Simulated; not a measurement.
**ZrSe2: response to strain**

Consider ZrSe2 in the CdI2 type structure (space group P-3m1, No. 164; a = 3.660 Å, c = 5.841 Å; layered, stacked along the Cartesian z axis; relaxed with 0.1 eV smearing). Axes: x lies along a and z along c of the hexagonal cell.

Strains are applied to the cell and any free atomic positions relax; under biaxial strain the out-of-plane vector relaxes too.

Calculations: PBEsol-D3(BJ) (PAW, without spin-orbit coupling).

Candidates:
(a) biaxial strain −1.50 %, plane normal [001], relaxed out of plane
(b) biaxial strain +1.50 %, plane normal [001], relaxed out of plane
(c) biaxial strain +3.00 %, plane normal [001], relaxed out of plane

Problem. Order them by out-of-plane strain, lowest first.

Solution. (c) biaxial strain +3.00 %, plane normal [001], relaxed out of plane (-1.23 %), (b) biaxial strain +1.50 %, plane normal [001], relaxed out of plane (-0.61 %), (a) biaxial strain −1.50 %, plane normal [001], relaxed out of plane (+0.60 %)

Stability against distortions was not tested. All final runs are without spin polarisation.
